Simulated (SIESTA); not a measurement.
# Worked example: self-consistent single point of LiCl (Fm-3m, 2 atoms in the cell) in SIESTA

Computed with GGA PBEsol, numerical atomic orbitals DZP, PseudoDojo PBEsol standard norm-conserving potentials (rewritten from UPF to PSML) in SIESTA 5.4.2.

This input was run:

```
# files in the folder: Li.psml Cl.psml (PseudoDojo PBEsol standard)
SystemName  LiCl
SystemLabel LiCl

NumberOfAtoms                2
NumberOfSpecies              2
%block ChemicalSpeciesLabel
  1 3 Li
  2 17 Cl
%endblock ChemicalSpeciesLabel
LatticeConstant              3.645432 Ang
%block LatticeVectors
     0.000000000    0.707106867    0.707106867
     0.707106867    0.000000000    0.707106867
     0.707106867    0.707106867    0.000000000
%endblock LatticeVectors
AtomicCoordinatesFormat      Ang
%block AtomicCoordinatesAndAtomicSpecies
     0.000000000    0.000000000    0.000000000  1
     2.577710000    2.577710000    2.577710000  2
%endblock AtomicCoordinatesAndAtomicSpecies

XC.functional                GGA
XC.authors                   PBEsol
PAO.BasisSize                DZP
PAO.EnergyShift              0.01 Ry
PAO.Polarization.NonPerturbative true
MeshCutoff                   350 Ry
%block kgrid.MonkhorstPack
    8   0   0  0.0
    0   8   0  0.0
    0   0   8  0.0
%endblock kgrid.MonkhorstPack
OccupationFunction           FD
ElectronicTemperature        580.23 K

MaxSCFIterations             150
SCF.Mixer.Method             Pulay
SCF.Mixer.Weight             0.25
SCF.Mixer.History            6
SCF.DM.Tolerance             1.0E-05
Diag.ParallelOverK           true
WriteForces                  true
```

Output (repeated stretches shortened):

```
reinit: Reading from file input.fdf

reinit: System Name: LiCl
reinit: System Label: LiCl

coor:   Atomic-coordinates input format  =     Cartesian coordinates
coor:                                          (in Angstroms)

siesta: Atomic coordinates (Bohr) and species
siesta:      0.00000   0.00000   0.00000  1        1
siesta:      4.87117   4.87117   4.87117  2        2

siesta: System type = bulk

initatomlists: Number of atoms, orbitals, and projectors:      2    19    26

siesta: ******************** Simulation parameters ****************************
redata: Spin configuration                          = none
redata: Time-Reversal Symmetry                      = T
redata: Number of Atomic Species                    =        2
redata: Mesh Cutoff                                 =   350.0000 Ry
redata: Net charge of the system                    =     0.0000 |e|
redata: Min. number of SCF Iter                     =        0
redata: Max. number of SCF Iter                     =      150
redata: SCF convergence failure will abort job
redata: SCF mix quantity                            = Hamiltonian
redata: Mix DM or H after convergence               =   F
redata: Recompute H after scf cycle                 =   F
redata: Mix DM in first SCF step                    =   T
redata: No kicks to SCF
redata: DM Mixing Weight for Kicks                  =     0.5000
redata: Require Harris convergence for SCF          =   F
redata: Harris energy tolerance for SCF             =     0.000100 eV
redata: Require DM convergence for SCF              =   T
redata: DM tolerance for SCF                        =     0.000010
redata: Require EDM convergence for SCF             =   F
redata: EDM tolerance for SCF                       =     0.001000 eV
redata: Require H convergence for SCF               =   T
redata: Hamiltonian tolerance for SCF               =     0.001000 eV
redata: Require (free) Energy convergence for SCF   =   F
redata: (free) Energy tolerance for SCF             =     0.000100 eV
redata: Using DFT-D3 dispersion                     =   F
redata: Using Saved Data (generic)                  =   F
redata: Method of Calculation                       = Diagonalization
redata: Electronic Temperature                      =   580.2300 K
redata: Number of TDED substeps                     =        3
redata: Dynamics option                             = Single-point calculation
redata: Save all siesta data in one NC              =   F
redata: ***********************************************************************

%block SCF.Mixers
  Pulay
%endblock SCF.Mixers

%block SCF.Mixer.Pulay
  # Mixing method
  method pulay
  variant stable

  # Mixing options
  weight 0.2500
  weight.linear 0.2500
  history 6
%endblock SCF.Mixer.Pulay

DM_history_depth set to one: no extrapolation allowed by default for geometry relaxation
Size of DM history Fstack: 1
Total number of electrons:    10.000000
Total ionic charge:    10.000000

* ProcessorY, Blocksize:    1  20

* Orbital distribution balance (max,min):    19    19

k-point displ. along   1 input, could be:     0.00    0.50
k-point displ. along   2 input, could be:     0.00    0.50
k-point displ. along   3 input, could be:     0.00    0.50
 Kpoints in:          320 . Kpoints trimmed:          296

siesta: k-grid: Number of k-points = 296
siesta: k-points from Monkhorst-Pack grid
siesta: k-cutoff (effective) =    14.582 Ang
siesta: k-point supercell and displacements
siesta: k-grid:     8     0     0      0.000
siesta: k-grid:     0     8     0      0.000
siesta: k-grid:     0     0     8      0.000

diag: Algorithm                                     = D&C
diag: Parallel over k                               =   F
diag: Use parallel 2D distribution                  =   F
diag: Parallel block-size                           = 20
diag: Parallel distribution                         =     1 x     1
diag: Used triangular part                          = Lower
diag: Absolute tolerance                            =  0.100E-15
diag: Orthogonalization factor                      =  0.100E-05
diag: Memory factor                                 =  1.0000

superc: Internal auxiliary supercell:     7 x     7 x     7  =     343
superc: Number of atoms, orbitals, and projectors:    686   6517   8918

                        Single-point calculation

superc: Internal auxiliary supercell:     7 x     7 x     7  =     343
superc: Number of atoms, orbitals, and projectors:    686   6517   8918

outcell: Unit cell vectors (Ang):
        0.000000    2.577710    2.577710
        2.577710    0.000000    2.577710
        2.577710    2.577710    0.000000

outcell: Cell vector modules (Ang)   :    3.645432    3.645432    3.645432
outcell: Cell angles (23,13,12) (deg):     60.0000     60.0000     60.0000
outcell: Cell volume (Ang**3)        :     34.2556
new_DM -- step:     1
Initializing Density Matrix...

Attempting to read DM from file... Failed...
DM filled with atomic data:

InitMesh: MESH = 36 x 36 x 36 = 46656
InitMesh: Mesh cutoff (required, used) =   350.000   404.297 Ry

stepf: Fermi-Dirac step function

        iscf     Eharris(eV)        E_KS(eV)     FreeEng(eV)     dDmax    Ef(eV) dHmax(eV)
   scf:    1     -643.250426     -643.016792     -643.016792  0.571810 -6.338460  0.847195
   scf:    2     -643.055040     -643.037543     -643.037543  0.019009 -6.385139  0.417828
   scf:    3     -643.049179     -643.044924     -643.044924  0.018716 -6.462082  0.167664
   scf:    4     -643.045058     -643.044999     -643.044999  0.006897 -6.558683  0.006175
   scf:    5     -643.044998     -643.045000     -643.045000  0.000542 -6.556826  0.003965
   scf:    6     -643.045001     -643.045000     -643.045000  0.000210 -6.555786  0.000007
mix: Pulay -- inversion failed, > SVD [rank/size] 3 / 5
   scf:    7     -643.045000     -643.045000     -643.045000  0.000001 -6.555786  0.000002

SCF Convergence by DM+H criterion
max |DM_out - DM_in|         :     0.0000006728
max |H_out - H_in|      (eV) :     0.0000024873
SCF cycle converged after 7 iterations

Using DM_out to compute the final energy and forces

siesta: E_KS(eV) =             -643.0450

siesta: E_KS - E_eggbox =      -643.0450

siesta: Atomic forces (eV/Ang):
     1   -0.000000   -0.000000   -0.000000
     2    0.000000    0.000000    0.000000
   Tot   -0.000000   -0.000000   -0.000000
   Max    0.000000
   Res    0.000000    sqrt( Sum f_i^2 / 3N )
   Max    0.000000    constrained

Stress tensor Voigt[x,y,z,yz,xz,xy] (kbar):       18.01       18.01       18.01       -0.14       -0.14       -0.14
(Free)E + p*V (eV/cell)     -643.4301
Target enthalpy (eV/cell)     -643.0450

siesta: Program's energy decomposition (eV):
siesta: Ebs     =      -203.839069
siesta: Eions   =       980.905712
siesta: Ena     =       266.570135
siesta: Ekin    =       293.276458
siesta: Enl     =       -60.382492
siesta: Eso     =         0.000000
siesta: Edftu   =         0.000000
siesta: DEna    =         4.697430
siesta: DUscf   =         0.033871
siesta: DUext   =         0.000000
siesta: Ex      =      -153.200235
siesta: Ec      =       -13.134455
siesta: Exc     =      -166.334690
siesta: Eharris =      -643.045000
siesta: Etot    =      -643.045000
siesta: FreeEng =      -643.045000

siesta: Stress tensor (static) (eV/Ang**3):
siesta:     0.011242   -0.000084   -0.000084
siesta:    -0.000084    0.011242   -0.000084
siesta:    -0.000084   -0.000084    0.011242

siesta: Cell volume =         34.255646 Ang**3

siesta: Pressure (static):
siesta:                Solid            Molecule  Units
siesta:          -0.00012244         -0.00012244  Ry/Bohr**3
siesta:          -0.01124229         -0.01124229  eV/Ang**3
siesta:         -18.01214106        -18.01214180  kBar
```

The run converged in 7 iterations.

The starting cell has typed, rounded lattice constants, without a prior relaxation at this level. Its lattice was rescaled by up to half a per cent. Values carry the incompleteness of an atom-centred basis.
